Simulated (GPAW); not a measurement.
**A series of runs on CdSe (P6_3mc, 8 atoms in the cell)**

```
CELL_PARAMETERS angstrom
      4.42161     0.00000     0.00000
     -2.21081     3.82923     0.00000
      0.00000     0.00000    14.47522
ATOMIC_POSITIONS crystal
  Cd 0.00000 0.00000 0.00000
  Cd 0.00000 0.00000 0.50000
  Cd 0.66667 0.33333 0.75018
  Cd 0.33333 0.66667 0.25018
  Se 0.00000 0.00000 0.81216
  Se 0.00000 0.00000 0.31216
  Se 0.66667 0.33333 0.56329
  Se 0.33333 0.66667 0.06329
```

Base run A: PBEsol, GPAW PAW datasets PBEsol (made by gpaw-setup) run with GPAW, self-consistent single point.

Its settings: mode = pw; ecut = 600 eV; xc = PBEsol; kpts = 4 4 1; mesh shift (steps) = 0 0 0; occupations.name = methfessel-paxton; occupations.width = 0.05 eV; occupations.order = 0; nbands = -16; symmetry.symmorphic = false; symmetry.tolerance = 0.0005; maxiter = 150.

The starting cell was generated: these elements placed on a structure prototype, without a prior relaxation; it need not be a known phase or ordering of this composition. Its lattice was rescaled by a random factor within 2.5 % of one. In the base run, with a pressure of about -4 GPa the cell is away from its equilibrium volume at this level.

Runs B, C sample the zone with one or two irreducible k-points, far too few for so small a cell. Run D's 3 3 1 mesh is also coarser than A's, so its differences from A mix the functional with the mesh.

Run A gave: pressure (GPa) -3.73; largest force (eV/Å) 0.077; k-points 4.

Runs:
- B: xc: PBEsol → PBE; kpts: 4 4 1 → 1 1 1; nbands: -16 → -8; convergence.bands: default → -6; potentials: GPAW PAW datasets PBE (gpaw-data 1.0.1) [PBE]
- C: xc: PBEsol → PBE; kpts: 4 4 1 → 2 2 1; nbands: -16 → -8; convergence.bands: default → -6; potentials: GPAW PAW datasets PBE (gpaw-data 1.0.1) [PBE]
- D: xc: PBEsol → PBE; kpts: 4 4 1 → 3 3 1; nbands: -16 → -8; convergence.bands: default → -6; potentials: GPAW PAW datasets PBE (gpaw-data 1.0.1) [PBE]

Question: What does run D change against A?

Answer: The pressure goes from -3.73 to -1.09 GPa and the largest force goes from 0.077 to 0.113 eV/Å. The functional and the k-mesh change together here. The force still falls from 0.271 to 0.113 eV/Å between the PBE runs C and D, so its small rise against A can't be put down to the functional.

| run | pressure (GPa) | largest force (eV/Å) | irreducible k-points |
|---|---|---|---|
| A | -3.73 | 0.077 | 4 |
| B | 15.49 | 2.234 | 1 |
| C | 0.21 | 0.271 | 2 |
| D | -1.09 | 0.113 | 3 |
